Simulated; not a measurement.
# hcp Ti (0 0 1) on corundum In2O3 (0 0 1) (film strained to the substrate, started from cuts of the bulks and a machine-learned relaxation)

A periodic stack without vacuum, hcp Ti (0 0 1) on corundum In2O3 (0 0 1) (film strained to the substrate, started from cuts of the bulks and a machine-learned relaxation): substrate slab In12O18, film Ti16, surface cells [[0, 1], [-1, 0]] and [[-2, -2], [0, -2]], film strained by -5.1 and -5.1 %, outermost planes In/In and Ti/Ti as cut, which need not be the usual terminations and can put a slab off its formula.

The start was prepared with a machine-learned potential, and the result is one local minimum, with the in-plane cell held and forces under 0.04 eV/Å; the film can end far from its bulk form.

These are PBE (plane waves to 420 eV, PAW) values and carry that method's errors. Scalar-relativistic, without spin–orbit coupling; the runs are not spin-polarised; PBE gaps are too small against experiment. Its k-point mesh 6×6×1, Fermi–Dirac width 0.05 eV.

- interface area: 26.9 Å²
- period: 25.82 Å
- gaps between the outermost planes at the two interfaces: -1.17 and 0.98 Å
- In–Ti contacts across the interfaces within 1.22 times the sum of covalent radii: 21, mean 3.22 Å
- O–Ti contacts across the interfaces within 1.22 times the sum of covalent radii: 9, mean 1.99 Å

```yaml
crystal:
  lattice:
    - [5.57234, -0.00021, 0.19362]
    - [2.78433, 4.82849, 0.15467]
    - [3.20308, 1.09427, 25.95894]
  atoms:
    - { symbol: In, position: [0.68845, 0.65995, 0.10984] }
    - { symbol: In, position: [0.00169, 0.99086, 0.12711] }
    - { symbol: In, position: [0.38645, 0.34654, 0.03634] }
    - { symbol: In, position: [0.29478, 0.30135, 0.20100] }
    - { symbol: O, position: [0.95167, 0.34204, 0.16425] }
    - { symbol: O, position: [0.75336, 0.33885, 0.06239] }
    - { symbol: O, position: [0.65373, 0.94676, 0.16428] }
    - { symbol: O, position: [0.99498, 0.74240, 0.05833] }
    - { symbol: O, position: [0.34586, 0.64479, 0.16400] }
    - { symbol: O, position: [0.34544, 0.98106, 0.07082] }
    - { symbol: In, position: [0.90489, 0.93825, 0.29681] }
    - { symbol: In, position: [0.22239, 0.26426, 0.32356] }
    - { symbol: In, position: [0.61007, 0.62476, 0.22990] }
    - { symbol: In, position: [0.51364, 0.57759, 0.39443] }
    - { symbol: O, position: [0.16789, 0.62200, 0.35817] }
    - { symbol: O, position: [0.96280, 0.57900, 0.26157] }
    - { symbol: O, position: [0.86831, 0.21976, 0.35846] }
    - { symbol: O, position: [0.25707, 0.98757, 0.26130] }
    - { symbol: O, position: [0.57005, 0.92183, 0.35831] }
    - { symbol: O, position: [0.55617, 0.28042, 0.26148] }
    - { symbol: In, position: [0.13014, 0.22501, 0.47605] }
    - { symbol: In, position: [0.42715, 0.56173, 0.52560] }
    - { symbol: In, position: [0.83349, 0.90535, 0.41865] }
    - { symbol: In, position: [0.74262, 0.97637, 0.59750] }
    - { symbol: O, position: [0.17364, 0.03528, 0.55358] }
    - { symbol: O, position: [0.18230, 0.84841, 0.45476] }
    - { symbol: O, position: [0.98364, 0.60772, 0.55794] }
    - { symbol: O, position: [0.48843, 0.26000, 0.45621] }
    - { symbol: O, position: [0.64075, 0.60146, 0.64633] }
    - { symbol: O, position: [0.76648, 0.57329, 0.45509] }
    - { symbol: Ti, position: [0.34504, 0.95899, 0.68210] }
    - { symbol: Ti, position: [0.40356, 0.42895, 0.65285] }
    - { symbol: Ti, position: [0.82885, 0.95282, 0.71538] }
    - { symbol: Ti, position: [0.99283, 0.31397, 0.60101] }
    - { symbol: Ti, position: [0.27925, 0.43517, 0.75459] }
    - { symbol: Ti, position: [0.17995, 0.98084, 0.78126] }
    - { symbol: Ti, position: [0.83236, 0.42653, 0.71245] }
    - { symbol: Ti, position: [0.73826, 0.66236, 0.80577] }
    - { symbol: Ti, position: [0.60005, 0.74070, 0.90478] }
    - { symbol: Ti, position: [0.63304, 0.19801, 0.82984] }
    - { symbol: Ti, position: [0.09980, 0.70177, 0.86689] }
    - { symbol: Ti, position: [0.07820, 0.22007, 0.87886] }
    - { symbol: Ti, position: [0.50789, 0.28298, 0.93201] }
    - { symbol: Ti, position: [0.39173, 0.89127, 0.99856] }
    - { symbol: Ti, position: [0.88867, 0.34235, 0.98629] }
    - { symbol: Ti, position: [0.95309, 0.81065, 0.98062] }
```
